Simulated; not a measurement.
Data:

End structure of the unreconstructed (110) surface of CoAl (top plane Al + Co):

```xyz
8
Lattice="2.8520 0.0000 0.0000 0.0000 4.0333 0.0000 0.0000 0.0000 25.5000" Properties=species:S:1:pos:R:3 pbc="T T T"
Al     0.0000     2.0166     9.6283
Co     1.4260     0.0000     9.8004
Al     0.0000     0.0000    11.7416
Co     1.4260     2.0166    11.7526
Al     0.0000     2.0166    13.7584
Co     1.4260     0.0000    13.7474
Al     0.0000     0.0000    15.8717
Co     1.4260     2.0166    15.6996
```

Model: 8-atom slab, 6.2 Å thick at the start (thin: gaps and levels are the slab's own), 10x8x1 mesh, Fermi-Dirac 0.1 eV, dipole correction, 4 atoms held, the rest relaxed; symmetry of the start imposed; no spin, no spin-orbit, no U.

### Question
Predict the work function of the top face from PBE.

### Answer
4.84 eV
